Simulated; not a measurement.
The parent structure is Ga2O3 in the corundum structure (space group R-3c, No. 167; a = 4.9499 Å, c = 13.3058 Å (hexagonal axes)).

Method: LDA, scalar-relativistic without spin-orbit coupling.

Strains are applied to the cell and any free atomic positions relax.

One change was made to it. Results:

| quantity | base | after |
|---|---|---|
| energy relative to the base (free energy F) | 0 meV/atom | +14 meV/atom |
| smallest direct gap | 3.31 eV | 2.81 eV |
| electron mass | 0.24 mₑ (at Γ) | 0.22 mₑ (at Γ) |

Problem. Which of these changes matches the shifts?
(A) isotropic strain +3.00 %
(B) isotropic strain +1.50 %
(C) isotropic strain +0.75 %

Solution. B, isotropic strain +1.50 %. For comparison, the energy relative to the base in the other runs: isotropic strain +0.75 % gives +3.5 meV/atom; isotropic strain +3.00 % gives +51 meV/atom.

Effective masses come from finite differences of ±0.01 Å⁻¹. No phonon test of stability was made.
